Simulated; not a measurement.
Surface: alpha-Al2O3(0001), fully hydroxylated, (sqrt3 x sqrt3)R30 cell, 3 oxygen layers, lowest OH layer fixed; cell 8.3 x 8.3 Å at 120°; about 4 Å thick over its heavy atoms, 18 atoms held. Method: PBE-D3(BJ) (plane waves to 420 eV, PAW). k mesh 1 x 1 x 1. The slab states were run without spin polarisation. A thicker slab, a larger cell or a denser mesh can move such energies by a tenth of an eV or more. All energies are electronic energies at 0 K, without vibrations. Relaxed states are local minima reached from one prepared geometry each.

Two relaxed structures of one slab, which carries what is left from the surface left by an earlier step (SiH4 exchanges a ligand with a surface O-H group and H2 forms), after H2 has left. First:

| atom | x (Å) | y (Å) | z (Å) |
|---|---|---|---|
| O(0) | 0.772 | 1.287 | 6.177 |
| O(1) | -1.721 | 2.834 | 6.204 |
| O(3) | -3.899 | 4.221 | 6.258 |
| O(4) | 0.842 | 4.170 | 6.169 |
| O(5) | -1.560 | 0.074 | 6.205 |
| O(6) | -1.597 | 5.437 | 6.163 |
| O(7) | -4.029 | 1.273 | 6.157 |
| Al(9) | -2.435 | 1.408 | 5.300 |
| Al(10) | -4.788 | 5.537 | 5.305 |
| Al(11) | -0.006 | 5.520 | 5.279 |
| Al(13) | -2.390 | 4.144 | 4.964 |
| O(15) | -0.916 | 1.379 | 4.032 |
| O(16) | -3.144 | 2.679 | 4.029 |
| O(19) | -0.753 | 4.238 | 4.012 |
| O(21) | -3.303 | 5.501 | 4.036 |
| H(48) | 0.921 | 0.989 | 7.087 |
| H(49) | -0.743 | 2.823 | 6.238 |
| H(52) | 1.278 | 4.337 | 7.016 |
| H(53) | -1.353 | 0.419 | 7.085 |
| H(54) | -1.563 | 4.998 | 7.026 |
| H(55) | -4.552 | 2.093 | 6.156 |
| Si(a0) | -3.851 | 4.051 | 7.891 |
| H(a2) | -5.076 | 4.709 | 8.470 |
| H(a3) | -3.857 | 2.637 | 8.346 |
| H(a4) | -2.679 | 4.742 | 8.520 |

Second:

```
atom     x (Å)  y (Å)  z (Å)
------  ------  -----  -----
O(0)     0.809  1.220  6.232
O(1)    -1.913  2.806  6.382
O(3)    -3.903  4.230  6.292
O(4)     0.841  4.148  6.125
O(5)    -1.542  0.104  6.237
O(6)    -1.608  5.448  6.102
O(7)    -4.074  1.269  6.133
Al(9)   -2.450  1.401  5.309
Al(10)  -4.781  5.523  5.341
Al(11)   0.002  5.497  5.269
Al(13)  -2.391  4.159  4.897
O(15)   -0.922  1.403  4.067
O(16)   -3.134  2.680  4.023
O(19)   -0.763  4.229  4.004
O(21)   -3.307  5.506  4.023
H(48)    1.039  0.752  7.046
H(49)    0.008  2.538  8.286
H(52)    1.212  4.227  7.012
H(53)   -1.223  0.575  7.022
H(54)   -1.590  5.190  7.038
H(55)   -4.673  2.039  6.119
Si(a0)  -3.018  3.453  7.419
H(a2)   -2.308  4.410  8.346
H(a3)   -3.783  2.547  8.314
H(a4)    0.039  2.503  9.040
```

Q: Which bonds form, break or change markedly between them, and what is the energy change?

A: 
```csv
pair,first (Å),second (Å),change
O(1)-H(49),0.98,2.72,breaks
O(1)-Si(a0),2.98,1.65,forms
Al(13)-Si(a0),3.27,2.69,shortens (no bond: contact across the ring closed by O(1) and O(3))
H(49)-H(a4),3.56,0.76,forms
Si(a0)-H(a4),1.50,3.59,breaks
```
Energy change +0.23 eV.
